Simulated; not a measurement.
A (0001) superlattice of 6 layers of ZnS and 6 of CdS (both in the wurtzite type), in-plane lattice that of CdS strained by +2 %; the cell holds Zn6S12Cd6 (ZnS held in this type, which need not be the stable form). The layers are 17.8 Å (ZnS) and 20.1 Å (CdS) thick, and the averaged potential energy of an electron has a slope of -1.9 MV/cm × e in ZnS.

The numbers are results of PBE (plane waves to 420 eV, PAW), not measurements. Spin–orbit coupling is left out. Its k-point mesh 9×9×1, Fermi–Dirac width 0.01 eV.

### Question
What slope does periodicity ask of CdS, and what drop builds up across ZnS?

### Answer
The potential must return over a period, so the slope in CdS is −(-1.9) × 17.8 / 20.1 = +1.7 MV/cm × e if the steps at the two interfaces cancel; the supercell shows +1.9. The drop across ZnS is 0.34 eV.
